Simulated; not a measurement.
Relaxation of a defect in rock-salt SrO: Sr vacancy, charge state -2, from slightly displaced atoms. Level of theory: PBE, PAW (plane waves to 420 eV).

Input file:

Input:
```yaml
crystal:
  lattice:
    - [10.39049729, 0.0, 0.0]
    - [0.0, 10.39049729, 0.0]
    - [0.0, 0.0, 10.39049729]
  atoms:
    - { symbol: Sr, position: [-0.0001758, -0.0000299, 0.500677] }
    - { symbol: Sr, position: [-0.0005032, 0.4997602, 0.0005968] }
    - { symbol: Sr, position: [-0.0003426, 0.5002409, 0.5007579] }
    - { symbol: Sr, position: [0.4997607, -0.0007052, 0.0008762] }
    - { symbol: Sr, position: [0.4996534, -0.0002083, 0.5000214] }
    - { symbol: Sr, position: [0.4996729, 0.4992978, 0.0006444] }
    - { symbol: Sr, position: [0.4998834, 0.4996983, 0.5008774] }
    - { symbol: O, position: [0.2697486, -0.0034893, 0.0020258] }
    - { symbol: O, position: [0.25185, -0.0001822, 0.5003877] }
    - { symbol: O, position: [0.2517788, 0.4994764, 0.0007153] }
    - { symbol: O, position: [0.2509141, 0.499826, 0.5007076] }
    - { symbol: O, position: [0.7367199, 0.0001599, 0.0020253] }
    - { symbol: O, position: [0.7474575, -0.0000531, 0.5008067] }
    - { symbol: O, position: [0.7473653, 0.499343, 0.0005626] }
    - { symbol: O, position: [0.7487209, 0.499823, 0.5009064] }
    - { symbol: Sr, position: [-0.0006749, 0.2434542, 0.2441488] }
    - { symbol: Sr, position: [0.0003965, 0.2432723, 0.7566817] }
    - { symbol: Sr, position: [-0.0008124, 0.7566134, 0.2440105] }
    - { symbol: Sr, position: [-0.0005352, 0.7572222, 0.7579407] }
    - { symbol: Sr, position: [0.4997367, 0.2481694, 0.248923] }
    - { symbol: Sr, position: [0.4994431, 0.2484336, 0.7520002] }
    - { symbol: Sr, position: [0.4994166, 0.7506926, 0.2493801] }
    - { symbol: Sr, position: [0.4994442, 0.7511482, 0.7520889] }
    - { symbol: O, position: [0.2493484, 0.2493381, 0.2500844] }
    - { symbol: O, position: [0.249636, 0.2494354, 0.7508673] }
    - { symbol: O, position: [0.2488442, 0.7498326, 0.2502419] }
    - { symbol: O, position: [0.2491662, 0.7502289, 0.750967] }
    - { symbol: O, position: [0.7500608, 0.2491764, 0.2503096] }
    - { symbol: O, position: [0.7499751, 0.2495619, 0.7506748] }
    - { symbol: O, position: [0.7497065, 0.7500502, 0.2505455] }
    - { symbol: O, position: [0.7499116, 0.7504022, 0.7511209] }
    - { symbol: Sr, position: [0.2422707, -0.0004985, 0.2437439] }
    - { symbol: Sr, position: [0.2432765, -0.0001802, 0.757187] }
    - { symbol: Sr, position: [0.2481825, 0.4995654, 0.2491675] }
    - { symbol: Sr, position: [0.2482503, 0.5001183, 0.7521157] }
    - { symbol: Sr, position: [0.7562598, -0.000427, 0.2442094] }
    - { symbol: Sr, position: [0.7558723, 0.0003195, 0.7566367] }
    - { symbol: Sr, position: [0.7507588, 0.4996136, 0.2491501] }
    - { symbol: Sr, position: [0.7511389, 0.4997525, 0.7522169] }
    - { symbol: O, position: [0.0019628, 0.0033428, 0.2701355] }
    - { symbol: O, position: [0.0029398, 0.0036637, 0.7357753] }
    - { symbol: O, position: [-0.0006325, 0.4997179, 0.2527537] }
    - { symbol: O, position: [-0.0001725, 0.5004975, 0.7484235] }
    - { symbol: O, position: [0.4994576, -0.0005647, 0.252679] }
    - { symbol: O, position: [0.4998402, -0.0001309, 0.7482072] }
    - { symbol: O, position: [0.4996001, 0.499513, 0.2516607] }
    - { symbol: O, position: [0.4994825, 0.5000855, 0.7497677] }
    - { symbol: Sr, position: [0.2427106, 0.2426519, 0.000844] }
    - { symbol: Sr, position: [0.248713, 0.2486633, 0.5002849] }
    - { symbol: Sr, position: [0.2427023, 0.7561002, 0.0006555] }
    - { symbol: Sr, position: [0.24819, 0.7510788, 0.5006514] }
    - { symbol: Sr, position: [0.7569671, 0.2421675, 0.000428] }
    - { symbol: Sr, position: [0.7511133, 0.2486291, 0.5006576] }
    - { symbol: Sr, position: [0.7559129, 0.7564436, 0.0005251] }
    - { symbol: Sr, position: [0.7510428, 0.7512517, 0.5009433] }
    - { symbol: O, position: [-0.0002876, 0.2649523, -0.0054093] }
    - { symbol: O, position: [-0.0000137, 0.2524126, 0.5004958] }
    - { symbol: O, position: [-0.0002668, 0.7384318, 0.0020245] }
    - { symbol: O, position: [-0.00039, 0.7479482, 0.5004201] }
    - { symbol: O, position: [0.4998902, 0.2515141, 0.0006871] }
    - { symbol: O, position: [0.4997955, 0.2509238, 0.5002758] }
    - { symbol: O, position: [0.4999068, 0.747063, 0.0007704] }
    - { symbol: O, position: [0.4996348, 0.7487244, 0.5006765] }
  symmetry: { detect: false }
basis:
  ecutwfc: 420
  ecutrho_ratio: 4
  xc_grid: 2
kpoints:
  mp_grid: { grid: [1, 1, 1] }
hamiltonian:
  xc: pbe
  dispersion: none
  pseudopotentials: { kind: paw }
total_charge: -2
scf:
  occupations: { method: fermi_dirac, width: 0.01 }
  n_extra_bands: 20
  lower_state_search: "off"
relax:
  f_tol: 0.025
  max_steps: 70
  adjacent_minimum: "off"
  escape_saddle: false
output:
  forces: true
```

Output (shortened: later set-up and iteration lines, positions, band rows, forces cut):

```
Relaxation: its limit of steps is 70 (relax.max_steps)
WARN dft: RAYON_NUM_THREADS=4 ignored (pool sized by the plan → 4); use --threads N
Pseudopotentials: kind: paw
Pseudopotential: Sr, paw, valence charge 10
Pseudopotential: O, paw, valence charge 6
Functional definition: PBE
Crystal: 63 atoms, lattice volume = 1121.783 Å³
Basis set: ecut = 420 eV, 21975 PW (Γ), exchange–correlation on 144×144×144 points (8 copies of the dense FFT grid, shifted against one another)
Bands: 272, of which v1, the nominal top of the filled ones, is band 252 counted from 1 (251 counted from 0)
Symmetry: 1 space group operations
k-points: 1
Initial density: superposition of atomic densities (neutral atoms scaled as one to the charged cell's electrons …
Initial wavefunctions: pseudopotential atomic-orbital guess
Eigensolver: davidson (1 slots, one band per worker (no LLC map))
Functional: x = pbe(κ = 0.804, μ = 0.2195149727645171), c = pbe(β = 0.06672455060314922)
SCF iter   1: F=—  HF=-128098.985957 eV  |F-HF|=—  |Δ(HF+E_count)|=         —  Δρ=3.92e-3  dr2=1.99e-1  ethr=1.77e-3  ⟨swp⟩=11.0  Hψ=1601  notcnv=0
all-band conjugate gradients solve this SCF's bands
preconditioner: auto → Resta (q_TF=auto, 2.388 Å⁻¹)
SCF iter   2: F=—  HF=-128098.955442 eV  |F-HF|=—  |Δ(HF+E_count)|=   3.05e-2  Δρ=1.65e-3  dr2=4.33e-2  ethr=3.94e-5  ⟨swp⟩=3.0  Hψ=560  notcnv=0  defer=16
SCF iter   3: F=—  HF=-128098.944567 eV  |F-HF|=—  |Δ(HF+E_count)|=   1.09e-2  Δρ=1.05e-3  dr2=1.26e-2  ethr=8.60e-6  ⟨swp⟩=3.0  Hψ=514  notcnv=0  defer=16
SCF iter   4: F=—  HF=-128098.937493 eV  |F-HF|=—  |Δ(HF+E_count)|=   7.07e-3  Δρ=3.75e-4  dr2=1.51e-3  ethr=2.50e-6  ⟨swp⟩=2.0  Hψ=453  notcnv=0  defer=16
SCF iter   5: F=—  HF=-128098.937864 eV  |F-HF|=—  |Δ(HF+E_count)|=   3.71e-4  Δρ=1.38e-4  dr2=1.46e-4  ethr=2.99e-7  ⟨swp⟩=2.0  Hψ=467  notcnv=0  defer=16
SCF iter   6: F=—  HF=-128098.937892 eV  |F-HF|=—  |Δ(HF+E_count)|=   2.83e-5  Δρ=6.76e-5  dr2=7.13e-5  ethr=2.89e-8  ⟨swp⟩=2.0  Hψ=477  notcnv=0  defer=16
SCF iter   7: F=-128098.937898 eV  HF=-128098.937897 eV  |F-HF|=1.10e-6  |Δ(HF+E_count)|=   4.73e-6  Δρ=3.35e-5  dr2=1.50e-5  ethr=3.10e-9  ⟨swp⟩=3.0  Hψ=1085  notcnv=0
SCF 1 converged in 7 iterations: F = -128098.937898 eV  dr2 = 1.50e-5
relax step   1: F+E_penalty+E_count = -128098.93789802 eV  Δ(F+E_penalty+E_count) = +0.000e0 eV  Δτ_max = 0.0000 Å  (7 SCF iters, dr2 threshold 1.56e-5 eV, accepted)
density extrapolation: transplant  |δρ|_rms = 4.101e-2 e/Å³  SAD shift = 9.954e-2 e/Å³
SCF 2 converged in 8 iterations: F = -128098.544871 eV  dr2 = 5.28e-6
relax step   2: F+E_penalty+E_count = -128098.54487075 eV  Δ(F+E_penalty+E_count) = +3.930e-1 eV  Δτ_max = 0.1892 Å  (8 SCF iters, dr2 threshold 1.95e-5 eV, rejected (line search))
density extrapolation: transplant  |δρ|_rms = 4.105e-2 e/Å³  SAD shift = 6.623e-2 e/Å³
SCF 3 converged in 10 iterations: F = -128099.040107 eV  dr2 = 8.15e-8
relax step   3: F+E_penalty+E_count = -128099.04010651 eV  Δ(F+E_penalty+E_count) = -1.022e-1 eV  Δτ_max = 0.0795 Å  (10 SCF iters, accepted)
SCF converged after 10 iterations
Free energy (F): -128099.040107 eV
Harris-Foulkes:  -128099.040106 eV  (|F-HF|=5.79e-8)
Internal energy: -128099.040107 eV  (E = F + TS)
E sigma→0 (E₀):  -128099.040107 eV
Fermi energy:    9.066054 eV
--- Per-component energies (eV) ---
  E_band       = -2123.240462
  E_kinetic    = 13300.400156
  E_local      = -28597.556709  (includes V_loc(G=0)·N_el)
  E_nonlocal   = 7807.008958
  E_hartree    = 7949.477515
  E_xc         = -7815.416956
  E_vxc        = -8141.667999  (∫ρ·V_xc dr)
  E_paw        = -88581.858340  (= ΣΔE_a)
  E_vpaw       = -2390.455674  (= ΣTr[D̂ρ^β])
  E_aug_tail   = 0.076667  (compensation charges beyond the density's cutoff)
  E_ewald      = -32161.171397
  E_smearing   = -0.000000  (= −TS)
  E_closure    = -0.000000  (closes the sum)
  E_deformation_potential = -35.406895  (in the stress; not in F)
  Σ components = -128099.040107   (vs F -128099.040107, Δ=0.00e0)
  [band-id]    e_kinetic+e_local+e_nonlocal+2·e_hartree+e_vxc+e_vpaw+e_augmentation_tail = -2123.239572   (vs E_band -2123.240462, Δ=8.91e-4)
--- Band table ---
  band table: none
--- Relaxed structure (3 steps of the walk, 2 accepted, 0 SCFs on fresh bases) ---
```
